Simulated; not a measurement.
# A computed series for GaSb: alloy series

The reference is GaSb in the zinc blende structure (space group F-43m, No. 216; a = 6.132 Å).

The other end (x = 1) is GaP in the zinc blende structure (space group F-43m, No. 216): 20.25 Å³/atom, gap 1.85 eV, both with r2SCAN.

P replaces a fraction x of Sb; each row is one arrangement (x, atoms in the cell, starting space group or random), fully relaxed.

Levels (PAW): r2SCAN (500 eV, scalar-relativistic without spin-orbit coupling); HSE06 (420 eV, scalar-relativistic without spin-orbit coupling).

Band gaps by level, all at the geometries relaxed with r2SCAN:

| case | r2SCAN | HSE06 |
|---|---|---|
| base | 0.41 eV | 0.77 eV |
| x(P) = 0.25, 8 atoms, Amm2 | zero | 0.12 eV |
| x(P) = 0.5, 8 atoms, P-4m2 | 0.64 eV | 1.02 eV |

Single points use the geometry relaxed with r2SCAN. HSE06 was sampled on its mesh, a few special points and the semilocal edge points, so its gap is an upper bound. Each cell is one ordered arrangement of few atoms, which overstates ordering effects compared with a random alloy. With Sb present, leaving out spin-orbit coupling can change the band edges. No phonon test of stability was made. The final runs are not spin-polarised. Gaps under 0.05 eV, about the width of the smearing, are given as zero. The zero or small gap of Ga4Sb3P can change with the level of theory.
